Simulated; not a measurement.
A periodic model of liquid or glassy (it is in mid-quench) selenium (Se96): The frame is taken from the quench, at a set temperature of 580 K (mean temperature of the ramp that ends there 662 K), run with the CHGNet potential and a short-range wall. The volume is set by the preparation, not predicted. It is a model cell: composition and starting density were chosen by hand, and all elements were melted together. Levels lie close to the Fermi energy in this frame, and no moments were tried. The cooling rate was about 18 K/ps.

```xyz
96
Lattice="14.2375 0.0000 0.0000 0.0000 14.2375 0.0000 0.0000 0.0000 14.2375" Properties=species:S:1:pos:R:3 pbc="T T T"
Se     0.9253    13.0568     3.7743
Se     0.3916     0.6408     7.1295
Se     9.0522    13.3785     6.9036
Se     2.6472    13.9812    13.5774
Se     3.9837     2.1411     2.8364
Se     0.4005    12.3867     9.8796
Se     9.3996     9.4220     0.3413
Se    11.5859     9.5647    13.1963
Se     5.0538     9.5717     5.1457
Se     6.3807     5.0245    10.7059
Se     2.1340     4.4671    12.4349
Se     7.8315    13.9679     3.9035
Se     5.2313    12.8118    12.0073
Se     8.4839     9.3140     4.2999
Se    11.8227    12.4401    11.2497
Se     6.8637     7.1166     9.8122
Se     0.8412     6.6063    12.3836
Se     5.6050     5.9229     3.6115
Se    11.7379     4.8509     1.3343
Se    13.7608     2.0298     0.5092
Se    10.4159     2.9235    12.5481
Se    12.4392     0.2411    14.0584
Se     5.8888     6.9757    12.1676
Se     7.4865     2.3783     9.1381
Se     4.4055    13.5041     7.6680
Se     3.2153    12.7832     4.0575
Se    11.8253     9.8328     3.6637
Se    13.7646     9.9044     5.9922
Se    10.6494    13.9060     8.6343
Se     3.4444     1.8324     5.0255
Se     6.2864     1.4904     7.2689
Se     1.8126     1.9885     8.3370
Se     9.8921     2.4504     3.4749
Se     3.5374     9.8669     8.2692
Se    11.4009    13.2972     2.3056
Se     2.6852     8.7494     0.7180
Se    11.3604     2.0306     6.8710
Se    11.0636     5.7067     6.3721
Se     8.3939     2.5825     6.9165
Se     2.9797     2.2525    11.5396
Se     1.5472     1.7348     2.7683
Se    11.3898     8.0280     0.6901
Se     7.3238     1.5763    12.6115
Se     8.0412    10.6865     2.5043
Se     5.8298     4.8758     1.4118
Se     4.2698     6.8347     5.9553
Se    12.0506     4.7194    11.8285
Se     1.0098     1.1788    12.3232
Se     9.2696     8.9796     7.8925
Se    12.5767     4.4955     7.4540
Se     7.8916     7.0405     4.4847
Se     9.9610    11.1677    12.1224
Se     8.1505     7.6185    12.5108
Se     1.5462     7.5372     5.7331
Se     9.2385     6.1105    14.1696
Se     0.9757     4.0601     5.1790
Se     3.8957     3.3598     8.5212
Se     2.9348    11.1898    10.9950
Se    12.2684     1.1231     2.6887
Se     5.2528     8.1928     3.1821
Se    10.0197     5.6956     8.6167
Se     6.2415    10.0399     1.0727
Se     3.5961     8.9572    10.4779
Se     7.9892     7.0391     7.4814
Se     8.4284     1.1254     2.2489
Se     1.4686     7.5839     8.0592
Se     5.8304     3.2654    12.6451
Se    11.5241    11.7290     8.8618
Se    13.3246     3.8166     4.0960
Se    12.8847     1.4526     8.6320
Se     1.2069     9.5826    12.1217
Se     5.5051    12.9237     5.4726
Se     0.8937     7.0407     1.1348
Se     3.1505     6.3004     1.2630
Se     1.7131     4.0469     2.6359
Se    11.5195     2.8592    10.4798
Se    12.2018     7.9694     5.3005
Se    11.5562    10.9134     5.8458
Se    11.0794    14.0194     5.9463
Se     0.8533    13.5076     0.8353
Se     0.6301     5.2055    10.6059
Se     3.7823     4.2054     6.1394
Se     5.7838    13.8632     2.3664
Se     5.0520    11.5155     8.7213
Se    10.9874     7.7237     9.1452
Se     8.0015     3.9886     0.3443
Se     6.6265    12.5100     0.6753
Se     8.0973    12.7622    11.0090
Se     3.2128     5.7976     8.1491
Se     6.0345     0.3819    10.7951
Se     2.9789    10.5290     4.5242
Se    11.9854     5.8486     3.3529
Se     0.8940    10.1484     9.6758
Se     9.3380     4.5220     2.2050
Se     1.6558    11.5843     1.7157
Se     6.7868    10.8978    11.4313
```

Calculation: PBE-D3(BJ), scalar-relativistic without spin-orbit coupling, PAW (unnamed code default set, large-core Se) (plane waves to 420 eV). Sampling: the zone centre alone; Fermi-Dirac width 0.05 eV; no spin polarisation. One k-point is coarse where levels lie close to the Fermi energy, as here: forces can move by some tenths of an eV/Å on a denser mesh.

**Question.** What static pressure (without the ions' kinetic part) does the frame have on this sampling and cutoff?

**Answer.** 2.24 GPa

**Question.** List the forces that the calculation returns.

**Answer.** 
```tsv
atom	Fx	Fy	Fz
Se1	-1.06	-0.16	0.47
Se2	-0.67	-0.94	-0.64
Se3	-0.97	-0.55	0.01
Se4	-0.79	0.35	-0.52
Se5	0.64	-0.21	-0.65
Se6	0.01	0.87	0.00
Se7	0.40	0.39	0.26
Se8	0.87	-0.12	-0.77
Se9	-0.02	0.35	-0.04
Se10	-0.36	-1.64	0.17
Se11	0.28	-0.23	-0.54
Se12	-0.76	-0.96	1.46
Se13	-1.42	-0.86	0.17
Se14	0.36	-0.35	1.50
Se15	0.04	-0.42	-0.20
Se16	0.46	2.24	-2.04
Se17	-0.92	1.91	1.48
Se18	-0.16	-1.74	-0.08
Se19	0.24	-0.54	-1.44
Se20	-0.73	-0.67	-0.16
Se21	-0.38	0.46	0.69
Se22	0.26	-0.20	-1.66
Se23	-0.12	-0.53	1.07
Se24	0.30	0.17	0.27
Se25	-0.39	-0.34	-1.21
Se26	1.08	1.72	0.53
Se27	-0.54	-0.21	-0.57
Se28	0.37	-0.33	0.68
Se29	-0.78	-0.78	1.11
Se30	0.47	-0.40	1.55
Se31	-0.18	-0.21	-0.34
Se32	0.62	0.30	0.77
Se33	0.19	0.02	0.72
Se34	-0.15	-1.51	-1.70
Se35	0.16	0.11	-0.18
Se36	-0.73	0.02	-0.07
Se37	-0.16	0.99	-0.25
Se38	-1.29	-0.03	-1.04
Se39	0.28	0.76	-0.53
Se40	0.24	0.05	-0.34
Se41	-0.14	-0.45	-1.23
Se42	0.04	-0.82	1.15
Se43	0.53	-0.86	-0.46
Se44	0.18	0.23	-0.35
Se45	-0.52	0.45	0.62
Se46	-0.01	0.11	0.26
Se47	0.29	-0.19	0.38
Se48	0.64	-0.60	0.10
Se49	-0.61	0.13	-0.26
Se50	1.82	-0.78	0.72
Se51	0.99	0.05	-0.60
Se52	-0.61	1.70	-0.58
Se53	-0.27	0.03	0.04
Se54	-0.10	0.36	0.18
Se55	0.39	0.52	0.01
Se56	0.97	0.83	1.16
Se57	0.89	-0.01	-0.12
Se58	-0.23	0.92	1.66
Se59	0.19	0.52	1.63
Se60	-0.47	1.04	-1.08
Se61	0.57	0.03	0.54
Se62	-0.47	0.10	0.06
Se63	1.27	-0.63	-0.21
Se64	-0.79	0.52	0.12
Se65	0.62	0.77	-1.71
Se66	-0.73	0.16	-0.47
Se67	-0.77	0.81	0.66
Se68	0.16	-0.29	0.41
Se69	-1.88	-0.66	-0.24
Se70	1.12	-0.46	-0.57
Se71	-0.01	0.02	0.01
Se72	0.00	0.37	1.20
Se73	-0.11	0.72	-0.04
Se74	0.42	-0.71	0.14
Se75	-0.12	1.09	-0.24
Se76	-0.33	-0.04	-0.47
Se77	0.50	0.64	0.07
Se78	0.07	0.49	-0.05
Se79	0.60	0.14	-1.49
Se80	-0.48	0.19	-0.73
Se81	0.20	-0.99	-1.06
Se82	0.33	-0.74	-0.24
Se83	0.25	-0.29	0.08
Se84	1.19	0.67	0.61
Se85	0.24	-0.19	0.60
Se86	-0.56	-0.87	-1.15
Se87	-0.09	0.18	-0.53
Se88	1.85	-0.15	-0.40
Se89	0.04	0.56	0.99
Se90	0.06	-0.01	0.14
Se91	-0.58	-1.59	0.77
Se92	0.73	0.71	0.71
Se93	-1.75	0.11	0.11
Se94	0.18	0.67	0.92
Se95	0.17	-1.44	-0.07
Se96	-0.54	0.16	0.34
```
(forces in eV/Å)
